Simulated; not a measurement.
Abridged output:

```
Relaxation: its limit of steps is 50 (relax.max_steps)
Pseudopotential: Cd, paw, valence charge 20
Pseudopotential: Si, paw, valence charge 4
Pseudopotential: P, paw, valence charge 5
Crystal: 8 atoms, lattice volume = 167.810 Å³
Basis set: ecut = 420 eV, 3249 PW (Γ), exchange–correlation on 90×90×90 points (8 copies of the dense FFT grid, shifted against one another)
Bands: 42, of which v1, the nominal top of the filled ones, is band 34 counted from 1 (33 counted from 0)
Symmetry: 4 space group operations
k-points: 95 of 512 (time reversal used)
Functional: x = pbe(κ = 0.804, μ = 0.2195149727645171), c = pbe(β = 0.06672455060314922)
SCF iter   1: F=—  HF=-20804.982539 eV  |F-HF|=—  |Δ(HF+E_count)|=         —  Δρ=1.13e-3  dr2=2.34e-3  ethr=1.77e-3  ⟨swp⟩=9.4  Hψ=20011  notcnv=0  defer=1
SCF iter   2: F=—  HF=-20804.980642 eV  |F-HF|=—  |Δ(HF+E_count)|=   1.90e-3  Δρ=6.36e-4  dr2=5.56e-4  ethr=3.44e-6  ⟨swp⟩=3.7  Hψ=9083  notcnv=0  defer=136
SCF 1 converged in 8 iterations: F = -20804.980810 eV  dr2 = 3.00e-10
relax step   1: F+E_penalty+E_count = -20804.98081018 eV  Δ(F+E_penalty+E_count) = +0.000e0 eV  max|allowed force component| = 8.499e-2 eV/Å  Δτ_max = 0.0000 Å  (8 SCF iters, accepted)
Crystal: 8 atoms, lattice volume = 167.810 Å³
SCF iter   1: F=—  HF=-20804.982396 eV  |F-HF|=—  |Δ(HF+E_count)|=         —  Δρ=5.99e-4  dr2=3.93e-4  ethr=5.50e-7  ⟨swp⟩=3.0  Hψ=14505  notcnv=0  defer=205
SCF iter   2: F=—  HF=-20804.982360 eV  |F-HF|=—  |Δ(HF+E_count)|=   3.66e-5  Δρ=3.32e-4  dr2=1.14e-4  ethr=5.50e-7  ⟨swp⟩=1.4  Hψ=3846  notcnv=0  defer=205
SCF 2 converged in 7 iterations: F = -20804.982439 eV  dr2 = 2.73e-10
relax step   2: F+E_penalty+E_count = -20804.98243919 eV  Δ(F+E_penalty+E_count) = -1.629e-3 eV  max|allowed force component| = 3.482e-2 eV/Å  Δτ_max = 0.0116 Å  (7 SCF iters, accepted)
Crystal: 8 atoms, lattice volume = 167.810 Å³
SCF iter   1: F=—  HF=-20804.982515 eV  |F-HF|=—  |Δ(HF+E_count)|=         —  Δρ=2.49e-4  dr2=7.39e-5  ethr=9.62e-7  ⟨swp⟩=3.0  Hψ=9315  notcnv=0  defer=207
SCF iter   2: F=—  HF=-20804.982479 eV  |F-HF|=—  |Δ(HF+E_count)|=   3.56e-5  Δρ=1.27e-4  dr2=1.42e-5  ethr=1.09e-7  ⟨swp⟩=2.2  Hψ=5967  notcnv=0  defer=207
SCF 3 converged in 7 iterations: F = -20804.982597 eV  dr2 = 6.96e-11
relax step   3: F+E_penalty+E_count = -20804.98259715 eV  Δ(F+E_penalty+E_count) = -1.580e-4 eV  max|allowed force component| = 1.541e-2 eV/Å  Δτ_max = 0.0064 Å  (7 SCF iters, accepted)
[...]
Fermi energy:    8.417921 eV
--- Forces (eV/Å), atoms counted from 1 ---
  atom   1  Cd     0.00000000     0.00000000    -0.00123026
  atom   2  Cd     0.00000000     0.00000000     0.00123026
  atom   3  Si     0.00000000     0.00000000    -0.00248075
  atom   4  Si     0.00000000     0.00000000     0.00248075
  atom   5  P     -0.00000000     0.00085070     0.00000000
  atom   6  P      0.00000000    -0.00085070     0.00000000
  atom   7  P     -0.00213426     0.00000000     0.00000000
  atom   8  P      0.00213426     0.00000000     0.00000000
--- Stress (GPa, compression-positive) ---
        1.909566       0.000000       0.000000
        0.000000       3.833493       0.000000
        0.000000       0.000000       2.110193
  P = ⅓ Tr σ = 2.6178 GPa (26.178 kbar)
--- Relaxed structure (4 steps of the walk, 4 accepted, 0 SCFs on fresh bases) ---
  atoms:
    - { symbol: Cd, position: [0.7485426242964677, 0.24854262429646753, 0.5000000000000001] }
    - { symbol: Cd, position: [0.0014573757035324713, 0.0014573757035324713, 0.0] }
    - { symbol: Si, position: [0.25081930520482076, 0.7508193052048209, 0.49999999999999994] }
    - { symbol: Si, position: [0.49918069479517924, 0.49918069479517924, 0.0] }
    - { symbol: P, position: [0.16819453847485322, 0.12499999999999994, 0.5431945384748533] }
    - { symbol: P, position: [0.5818054615251468, 0.625, 0.45680546152514684] }
    - { symbol: P, position: [0.3750000000000001, 0.8291868939424745, 0.9541868939424745] }
    - { symbol: P, position: [0.875, 0.42081310605752553, 0.04581310605752548] }
```

Problem. What was computed, and what are the main results?

Solution. CdSiP2, 8 atoms in the cell, with PBE, scalar-relativistic without spin-orbit coupling. The last SCF converged to F = -20804.982631 eV, or -2600.6228 eV per atom, at a pressure of 2.62 GPa. The total energy compares only with runs of the same code, potentials and settings.

The cells carry an imposed strain or load. Stability against distortions was not tested. The cell was made from CdSiP2 in the chalcopyrite structure (space group I-42d, No. 122) by this change: uniaxial strain ε_yy = −3.20 %.

Keys are those of the program.
